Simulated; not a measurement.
The starting structures come from a database of crystals and need not be the phases stable at ambient conditions.

The decay constant κ of evanescent states in the gap governs leakage through a thin film.

Input:

```xyz
20
Lattice="6.4279 0.0000 0.0000 3.0791 6.1130 0.0000 -1.6049 -2.4294 5.7307" Properties=species:S:1:pos:R:3 pbc="T T T"
Li     4.4106    -0.3056     4.3259
Li     3.4916     3.9892     1.4048
La     6.1944     2.6278     4.6161
La     1.7078     1.0558     1.1146
C      7.2384     4.5451     1.8679
C      0.6638    -0.8615     3.8628
C      2.7590     1.9151     4.5229
C      5.1432     1.7685     1.2077
O      7.1184     4.4302     3.1337
O      0.7838    -0.7466     2.5970
O      3.9608     1.4851     4.5426
O      3.9414     2.1985     1.1881
O      8.0110     3.7493     1.1833
O     -0.1088    -0.0657     4.5474
O      2.2565     2.5749     5.5286
O      5.6457     1.1087     0.2021
O      1.2648    -1.7879     4.5196
O      6.6374     5.4715     1.2111
O      5.9288     1.9964     2.1985
O      1.9734     1.6872     3.5322
```

Space group of this cell: C2/c. The cell is taken as given; by r2SCAN its mean pressure is -0.5 GPa.

Transport runs along the normal of the first two printed cell vectors.

The gap is the functional's own. No spin-orbit coupling. Mid-gap values are interpolated on the energy grid.

Problem. Compute, with r2SCAN, the band gap and the smallest decay constant κ at mid-gap.

Solution. Gap 5.09 eV on a 6×6×6 mesh; κ = 0.505 1/Å, at the zone centre.
